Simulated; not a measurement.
Starting structure for NH2 on the 1x1 (111) surface of fcc Ag, one in a 2x2 cell, started at the site 'top Ag'.

```xyz
19
Lattice="5.8668 0.0000 0.0000 -2.9334 5.0808 0.0000 0.0000 0.0000 26.5000" Properties=species:S:1:pos:R:3 pbc="T T T"
Ag     0.0000     1.6936     9.6916
Ag    -1.4667     4.2340     9.6916
Ag     2.9334     1.6936     9.6916
Ag     1.4667     4.2340     9.6916
Ag     1.4667     0.8468    12.0709
Ag     0.0000     3.3872    12.0709
Ag     4.4001     0.8468    12.0709
Ag     2.9334     3.3872    12.0709
Ag     0.0000     0.0000    14.4291
Ag    -1.4667     2.5404    14.4291
Ag     2.9334     0.0000    14.4291
Ag     1.4667     2.5404    14.4291
Ag     0.0000     1.6936    16.8084
Ag    -1.4667     4.2340    16.8084
Ag     2.9334     1.6936    16.8084
Ag     1.4667     4.2340    16.8084
N      0.0000     1.6936    19.0084
H      0.8200     1.6936    19.5884
H     -0.8200     1.6936    19.5884
```

The numbers are results of PBE (plane waves to 420 eV, PAW), not measurements.

Model: 19-atom slab, 7.1 Å thick at the start under the adsorbate (thin: gaps and levels are the slab's own), 6x6x1 mesh, Fermi-Dirac 0.1 eV, dipole correction, 8 atoms held, the rest relaxed; start symmetry kept, larger cells not searched; spin-polarised, no spin-orbit, no U, no dispersion correction. Held atoms (counted from 1): 1, 2, 3, 4, 5, 6, 7, 8.

**Question.** Which atoms move most when this structure relaxes, how far, and what energy is gained?

**Answer.** the energy falls by 0.37 eV. The run ends with a moment of 0.0 μB a cell. At the end it is bonded to Ag. In PBE it is, or lies within 0.03 eV of, the lowest of the starts that converged. Moves over a fifth of the largest (Å, atoms counted from 1):

```csv
atom,Δx,Δy,Δz
H18,-0.01,-1.41,-0.42
H19,0.01,-1.41,-0.42
N17,0.00,-1.39,-0.46
```

Path of the relaxation:

| step | E − E_final (eV) | largest force component (eV/Å) |
|---|---|---|
| 1 | 0.375 | 1.418 |
| 3 | 0.304 | 0.196 |
| 5 | 0.254 | 0.247 |
| 7 | 0.231 | 0.248 |
| 10 | 0.105 | 0.160 |
| 12 | 0.023 | 0.060 |
| 14 | 0.002 | 0.064 |
| 16 | 0.000 | 0.002 |
